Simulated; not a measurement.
A periodic model of liquid or glassy (it is in mid-quench) carbon (C₄₈): The frame is taken from the quench, at a set temperature of 3262 K (mean kinetic temperature of the ramp that ends there 3712 K), run with the CHGNet potential and a short-range wall. The volume is set by the preparation, not predicted. It is a model cell: composition and starting density were chosen by hand, and all elements were melted together. The stretch lasted under a few ps.

```
C
1.0
    7.39582     0.00000     0.00000
    0.00000     7.39582     0.00000
    0.00000     0.00000     7.39582
C
48
Direct
  0.26550   0.75247   0.03038
  0.99029   0.42371   0.15160
  0.81336   0.33171   0.57454
  0.56408   0.83325   0.14672
  0.43157   0.02958   0.17902
  0.41536   0.35165   0.76667
  0.51454   0.47981   0.42525
  0.82253   0.61744   0.42354
  0.59170   0.80819   0.39631
  0.03805   0.94578   0.27918
  0.53018   0.60259   0.91760
  0.45346   0.53792   0.74602
  0.82880   0.94126   0.54388
  0.40097   0.72451   0.68802
  0.22353   0.72384   0.81095
  0.93405   0.27362   0.70107
  0.95984   0.10930   0.78555
  0.62140   0.62165   0.43206
  0.07082   0.72433   0.70404
  0.08501   0.74142   0.50608
  0.69821   0.52644   0.90997
  0.18747   0.42877   0.26230
  0.38535   0.35708   0.27874
  0.23554   0.36332   0.81244
  0.83333   0.67431   0.97346
  0.91093   0.25988   0.06631
  0.89543   0.46487   0.47473
  0.14370   0.82369   0.14963
  0.45029   0.16746   0.30263
  0.62421   0.32404   0.52106
  0.24503   0.98130   0.27138
  0.53930   0.26241   0.88586
  0.90841   0.95372   0.09163
  0.57608   0.16023   0.44662
  0.13705   0.36907   0.65582
  0.87407   0.96002   0.75100
  0.46101   0.70880   0.04640
  0.10297   0.46732   0.46756
  0.39917   0.13248   0.00966
  0.00545   0.11358   0.97410
  0.25867   0.22093   0.92758
  0.70284   0.34574   0.90960
  0.93207   0.78014   0.45658
  0.76731   0.83480   0.06997
  0.93554   0.79158   0.79688
  0.63778   0.98398   0.46775
  0.42986   0.82512   0.54091
  0.26107   0.89085   0.45094
```

Level of theory: PBE-D3(BJ), scalar-relativistic without spin-orbit coupling (plane waves to 420 eV, PAW). Sampling: one k-point at (1/4, 1/4, 1/4); Fermi-Dirac width 0.1 eV; no spin polarisation.

What static pressure (without the ions' kinetic part) does the frame have on this sampling and cutoff?

3.53 GPa

Give the DFT forces beside those of the CHGNet potential, and the mean absolute difference of the components.


```
atom      Fx     Fy     Fz  Fx CHGNet  Fy CHGNet  Fz CHGNet
----  ------  -----  -----  ---------  ---------  ---------
C1     -0.93  -1.50  -3.95      -1.59      -0.81      -4.63
C2      1.68  -3.73  -0.35       2.26      -3.25      -0.41
C3     -2.35   0.75  -1.08      -1.31       0.58      -0.96
C4      2.21   2.72   3.04       1.16       3.34       2.89
C5     -2.51  -1.96  -3.78      -2.11      -1.75      -3.10
C6      6.08   1.19  -0.47       3.84       3.08      -0.80
C7     -0.10  -7.40  -1.25      -0.13      -6.78      -1.29
C8     -3.74   2.12   0.20      -4.05       1.40       0.04
C9     -6.05   1.64  -1.41      -4.73       1.77      -0.58
C10    -2.84  -1.23  -6.44      -1.38      -0.87      -6.58
C11    -1.43  -0.33  -0.92       0.14      -1.66      -1.84
C12     0.69   4.96   1.93       1.06       3.59       1.44
C13    -2.17  -1.18   0.59      -1.66      -0.65       1.66
C14    -2.10  -3.79   2.55      -3.45      -4.16       3.21
C15     3.03   0.66   1.48       4.43       1.33       0.44
C16     4.15   1.15  -2.16       3.72       0.98      -1.32
C17    -0.61   1.74   3.84      -0.15       1.94       1.43
C18     5.54   4.06  -1.81       4.51       2.35      -1.60
C19     4.78  -1.28  -0.49       2.78      -0.19       1.22
C20    16.19  -0.96   5.72      14.94      -0.45       4.09
C21     4.47   3.35   1.99       3.98       3.35       2.92
C22    -2.20  -1.81   2.45      -1.55      -0.53       2.75
C23    -1.54   2.12   2.49      -1.75       1.75       1.89
C24    -0.24  -2.61  -1.57      -0.36      -1.44      -0.97
C25    -0.65   1.86  -2.50      -0.27       1.23      -3.30
C26     0.41   5.71  -0.24       0.62       4.04      -0.52
C27     5.34  -0.64  -1.74       4.23      -1.10      -1.02
C28     0.59   0.80   0.44       1.40       1.50       1.07
C29     1.86   6.29   2.81       2.11       4.93       2.13
C30     0.11   0.17  -1.32      -0.51      -0.08      -1.52
C31    -0.59  -3.77   1.74      -1.35      -5.30       2.86
C32    -1.81  -3.28   0.01      -1.04      -2.67       1.49
C33     6.11   3.85   2.17       3.79       2.71       3.08
C34    -2.14  -2.38  -1.52      -1.70      -1.13      -1.32
C35    -6.47  -0.48  -1.82      -6.02      -0.43      -2.90
C36    -1.60  -1.30  -6.74      -1.70      -2.86      -6.15
C37    -3.24   2.06   0.72      -2.35       1.64       0.81
C38     0.62  -0.16   0.59       0.64      -1.16       1.20
C39     1.43   3.35  -4.40       1.67       3.20      -4.59
C40     0.00   0.28   1.98      -1.36       0.25       2.10
C41    -5.01  -4.94   5.30      -3.84      -4.63       4.49
C42     3.25  -1.92   3.13       2.28      -2.66       3.00
C43   -14.36   5.50  -6.07     -12.16       5.60      -5.23
C44    -3.40  -2.63   0.36      -1.66      -1.23       0.17
C45    -4.82  -3.75   5.96      -4.14      -2.62       5.33
C46     7.34  -1.92   2.34       6.44      -1.65       1.74
C47    -3.78   2.18  -4.03      -2.39       1.83      -3.52
C48     0.81  -3.58   2.21      -1.27      -2.33       0.70
```
(forces in eV/Å)
Mean absolute difference 0.759 eV/Å against an r.m.s. DFT component of 3.55 eV/Å.
